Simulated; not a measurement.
Carrier properties of GaP (I-4m2)

Input:

```xyz
2
Lattice="0.0000 2.7078 2.7573 2.7078 0.0000 2.7573 2.7078 2.7078 0.0000" Properties=species:S:1:pos:R:3 pbc="T T T"
Ga     0.0000     0.0000     0.0000
P      1.3539     1.3539     1.3787
```

Method: PBE with spin-orbit coupling, rigid bands (plane waves, PAW). Condition of this run: uniaxial stress along [001] of -1.4 GPa (compression positive) (the target of the relaxation). Cell: cell and atoms relaxed with PBEsol, then loaded as said.

| Property | Result |
|---|---|
| band gap | 1.48 eV |
| electron conductivity mass (300 K, dilute) | 0.41 (x), 0.41 (y), 0.25 (z) mₑ |
| hole conductivity mass (300 K, dilute) | 0.41 (x), 0.41 (y), 0.51 (z) mₑ |
| effective density of states N_c (300 K) | 2.7e19 cm⁻³ |
| effective density of states N_v (300 K) | 1.2e19 cm⁻³ |
| density-of-states mass, electrons | 1.04 mₑ |
| density-of-states mass, holes | 0.61 mₑ |
| Seebeck coefficient, n-type 1e19 cm⁻³, 300 K | -299 μV/K |
| Seebeck coefficient, p-type 1e19 cm⁻³, 300 K | 293 μV/K |
| best p-type power factor at 300 K for τ = 10 fs (best axis; densities from 1e16 to 1e21 cm⁻³ tried, whether or not they can be reached) | 14.1 μW/(cm·K²) at 3e20 cm⁻³ |

Rigid bands; masses and Seebeck coefficients take one relaxation time τ for all states and one kind of carrier; polarons and phonon drag are left out. Geometry: cell and atoms relaxed with PBEsol.
